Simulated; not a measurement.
Consider a 32-atom cell of (Al,Ga)As started in the zinc blende structure, site fractions Al 0.500, Ga 0.500, short-range order -0.08 among the nearest mixed sites (0 is random, a negative value favours unlike neighbours), space group P1 at the end. Its start:…

```
CELL_PARAMETERS angstrom
     -5.74027     5.74035     5.74033
      5.74028    -5.74027     5.74025
      5.74023     5.74022    -5.74024
ATOMIC_POSITIONS crystal
  Al 0.99962 0.24969 0.74956
  Al 0.00036 0.49986 0.49987
  Al 0.99997 0.74983 0.24996
  Ga 0.24981 0.99986 0.74984
  Al 0.99958 0.99964 0.99962
  Ga 0.24979 0.24981 0.50006
  Ga 0.25002 0.50024 0.25027
  Al 0.50011 0.75042 0.75011
  Ga 0.25006 0.75026 0.00004
  Al 0.50008 0.00019 0.50011
  Ga 0.49995 0.24983 0.25002
  Ga 0.75013 0.49987 0.75020
  Ga 0.50023 0.50020 0.00028
  Ga 0.74990 0.75014 0.49995
  Al 0.75007 0.00010 0.24991
  Al 0.75044 0.25002 0.00003
  As 0.24961 0.49948 0.99957
  As 0.24994 0.74939 0.74946
  As 0.25009 0.99958 0.49950
  As 0.50030 0.25006 0.99999
  As 0.24979 0.24971 0.24962
  As 0.49993 0.50031 0.74981
  As 0.49994 0.75031 0.50040
  As 0.74998 0.99995 0.99993
  As 0.50038 0.99996 0.25052
  As 0.74998 0.24942 0.74993
  As 0.75036 0.50008 0.50003
  As 0.00001 0.75054 0.00048
  As 0.75045 0.75034 0.24998
  As 0.00016 0.00061 0.75065
  As 0.99955 0.25021 0.50022
  As 0.99940 0.50008 0.25008
```

The mixing enthalpy is taken against the end members in the zinc blende type, relaxed in the same cell and mesh.

These are PBE (plane waves to 420 eV, PAW) values and carry that method's errors. No spin–orbit coupling; PBE gaps are too small against experiment. Its k-point mesh 3×3×3, Fermi–Dirac width 0.01 eV.

| end member | weight | volume per atom (Å³) | PBE gap (eV) |
|---|---|---|---|
| AlAs | 0.500 | 23.52 | 1.51 |
| GaAs | 0.500 | 23.70 | 0.16 |

Task: Predict the alloy's volume, bond lengths, mixing enthalpy and gap.

Result: 
- volume per atom = 23.60 Å³
- Al–As bonds = 2.480 Å on average, from 2.479 to 2.482 (32)
- As–Ga bonds = 2.488 Å on average, from 2.485 to 2.492 (32)
- mixing enthalpy per site of the mixed sublattice = 6 meV
- departure of the mean lattice parameter from Vegard's line = under 0.15 %, inside the noise of the relaxations
- PBE gap over the mesh and listed points off it = 0.92 eV
